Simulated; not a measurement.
The reference is InHO₂ (space group Pmn2_1, No. 31; a = 3.292 Å, b = 4.563 Å, c = 5.294 Å).

Levels (PAW): PBEsol (420 eV, no SOC); HSE06 (420 eV, scalar-relativistic without spin-orbit coupling).

The geometry is relaxed with PBEsol.

```
Quantity          Result
---------------  -------
PBEsol band gap  1.99 eV
```

### Question
Predict the band gap from HSE06.

### Answer
The band gap grows by 1.636 eV, from 1.99 eV to 3.62 eV.

Single points use the geometry relaxed with PBEsol. Stability against distortions was not tested.
